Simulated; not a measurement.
Start of a relaxation of TiSe2 on CaF2-ML (TiSe2 octahedral (1T); facing atoms over hollows or bridges; CaF2-ML a predicted or substrate-bound sheet, here free; layers strained to one cell):

```xyz
6
Lattice="3.5918 0.0000 0.0000 -1.7959 3.1106 0.0000 0.0000 0.0000 26.1000" Properties=species:S:1:pos:R:3 pbc="T T T"
F      1.7959     1.0369     9.0000
Ca     0.0000     0.0000     9.9500
F      0.0000     2.0737    10.9000
Se     1.7959     1.0369    14.0000
Ti     0.0000     2.0737    15.5500
Se     0.0000     0.0000    17.1000
```

Computed with PBE+D3(BJ) (plane waves to 420 eV, PAW). No spin–orbit coupling; the runs are not spin-polarised. Its k-point mesh 15×15×1, Fermi–Dirac width 0.05 eV. A dipole correction is on.

Held fixed: the whole cell; free forces relaxed under 0.012 eV/Å.

Task: What does it relax into, and how much energy is released?

Result: The energy falls by 0.026 eV, and the end has space group P3m1, which the start had and the run cannot lower; the largest move of an atom within the cell is 0.205 Å (Se6).

```xyz
6
Lattice="3.5918 0.0000 0.0000 -1.7959 3.1106 0.0000 0.0000 0.0000 26.1000" Properties=species:S:1:pos:R:3 pbc="T T T"
F      1.7959     1.0369     9.1616
Ca     0.0000     0.0000    10.1245
F      0.0000     2.0737    11.0737
Se     1.7959     1.0369    13.8673
Ti     0.0000     2.0737    15.3777
Se     0.0000     0.0000    16.8952
```
